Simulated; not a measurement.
Input of the mobility step, r2SCAN, finite-displacement electron-phonon coupling, linearised Boltzmann equation, C (Fd-3m).

Input:
```
crystal:
  lattice:
    - [0.0, 1.7801415687, 1.7801415687]
    - [1.7801415687, 0.0, 1.7801415687]
    - [1.7801415687, 1.7801415687, 0.0]
  atoms:
    - { symbol: C, position: [0.0, 0.0, 0.0] }
    - { symbol: C, position: [0.25, 0.25, 0.25] }
kpoints:
  mp_grid: { grid: [8, 8, 8] }
hamiltonian:
  xc: r2scan
  pseudopotentials: { kind: paw }
scf:
  occupations: { method: fixed }
phonons:
  supercell: [4, 4, 4]
  carrier_mobility: { temperatures: [150, 200, 250, 300, 350, 400, 500, 600] }
```

An excerpt of its output:

```
--- Carrier mobility (electrons): potentials and phonons of a 4×4×4 supercell ---
  scattering by the run's harmonic phonons alone; scattering by impurities, by other carriers and their screening is left out, and so is spin–orbit coupling
  band edge at 17.7485 eV
  valley at (0.0000 0.3594 0.3594), 6 points alike, 0.00 meV above the edge
  a displaced site's charge and quadrupole, each over the dielectric constant: up to 0.000 e and 0.239 e·Å; the charges' sum missed by 0.137 e
  the run chose the mesh 128×128×128 (1.5 steps from a valley's bottom to the thermal energy of 150 K, as the couplings on a denser one leave too little of the memory); type phonons.carrier_mobility.mesh for another
  mobility, cm²/(V·s), of a tensor a third of its trace; what the velocities' spread within the cells of the mesh adds; mean energy transported, in kT; Lorenz number, in (k/e)²:
           mesh  steps/k_T     T (K)         cm⁻³     solution         MRTA        SERTA  in cells    energy    Lorenz
    128×128×128       1.50    150.00          few     5.7669e3     5.7437e3     5.5722e3    7.45 %     1.966     1.911
    128×128×128       1.74    200.00          few     3.6118e3     3.5988e3     3.4903e3    5.61 %     1.961     1.845
    128×128×128       1.94    250.00          few     2.4560e3     2.4473e3     2.3760e3    4.49 %     1.944     1.718
    128×128×128       2.13    300.00          few     1.7323e3     1.7260e3     1.6791e3    3.72 %     1.916     1.561
    128×128×128       2.30    350.00          few     1.2481e3     1.2434e3     1.2127e3    3.17 %     1.881     1.407
    128×128×128       2.46    400.00          few     9.1663e2     9.1309e2     8.9301e2    2.77 %     1.841     1.278
    128×128×128       2.74    500.00          few     5.2577e2     5.2374e2     5.1479e2    2.25 %     1.761     1.118
    128×128×128       3.01    600.00          few     3.2745e2     3.2628e2     3.2191e2    1.93 %     1.696     1.067
       64×64×64       0.75    150.00          few     6.1978e3     6.1669e3     6.1194e3   29.39 %     1.879     1.899
       64×64×64       0.87    200.00          few     3.7785e3     3.7624e3     3.7240e3   22.61 %     1.903     1.852
       64×64×64       0.97    250.00          few     2.5283e3     2.5180e3     2.4887e3   18.17 %     1.906     1.729
       64×64×64       1.06    300.00          few     1.7648e3     1.7577e3     1.7365e3   15.05 %     1.892     1.570
       64×64×64       1.15    350.00          few     1.2629e3     1.2578e3     1.2429e3   12.80 %     1.866     1.413
       64×64×64       1.23    400.00          few     9.2358e2     9.1981e2     9.0961e2   11.16 %     1.831     1.282
       64×64×64       1.37    500.00          few     5.2740e2     5.2530e2     5.2055e2    9.00 %     1.757     1.119
       64×64×64       1.50    600.00          few     3.2783e2     3.2663e2     3.2428e2    7.66 %     1.694     1.067
  SERTA leaves out what is scattered into a state
  not converged in the mesh: from the mesh of half the divisions the mobility moves by up to 7.47 %; 7.5 % of it stand in the velocities' spread within the cells; MRTA moves by up to 7.37 %
  the changes of the potential over all sites missed a rigid shift's by 0.01 % (the site terms' by 0.26 %, the kinetic term's by 0.10 %)
  the long waves of the potentials, up to 0.764 1/Å, are read off 3 elongated supercells
  the phonons are corrected at the wavevectors of the elongated supercells: the repeat alone misses a frequency there by up to 2.99 %, and what leaves one of them out by up to 1.69 %
```

Scattering by harmonic phonons alone: no impurities, screening or carrier-carrier scattering, bands fixed at 0 K. From a coarser fine mesh the values given move by up to 7 %. The mesh was bound by memory.
